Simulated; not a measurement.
**PbTe under a change: biaxial strain +1.25 %, plane normal [111], relaxed out of plane**

Base system: PbTe in the rock salt structure (space group Fm-3m, No. 225; a = 6.380 Å). Axes: x, y, z lie along the cube axes.

It is then changed as follows: biaxial strain +1.25 %, plane normal [111], relaxed out of plane (Cartesian); in-plane vectors clamped, the third vector and the atoms free.

Method: LDA (PAW, spin-orbit coupling left out). Γ-centred 9×9×9 mesh, Fermi–Dirac width 0.05 eV.

| quantity | base | changed | shift |
|---|---|---|---|
| volume per atom | 32.46 Å³ | 32.82 Å³ | +0.36 Å³ |
| space group | Fm-3m (No. 225) | R-3m (No. 166) | – |
| shortest interatomic distance | 3.190 Å | 3.202 Å | +0.012 Å |
| energy relative to the base (free energy F) | 0 meV/atom | +2.1 meV/atom | +2.1 meV/atom |
| pressure (mean of the normal stresses, compression positive) | 0.00 GPa | -0.53 GPa | -0.53 GPa |
| band gap | 0.57 eV | 0.42 eV | -0.15 eV |
| gap character | – | indirect, L → T | – |
| smallest direct gap | 0.57 eV | 0.58 eV | +0.01 eV |
| electron mass | 0.24 mₑ along k, 0.095 mₑ across (at L) | 0.27 mₑ along k, 0.094 mₑ across (at T) | – |
| out-of-plane strain | – | -1.37 % | – |
| ratio −ε⊥/ε∥ | – | 1.09 | – |
| mean in-plane stress (compression positive) | – | -0.8 GPa | – |

Cost of the whole job for the changed cell (relaxation, final SCF and bands): about 40 core-seconds (a rough figure).

Spin-orbit coupling, missing from the scalar runs, can matter with Pb and Te. Effective masses come from finite differences of ±0.01 Å⁻¹. Along k means along the line from Γ to the band edge. Whether these cells are dynamically stable was not tested. Labels are those of the standard path for the cell's own space group.
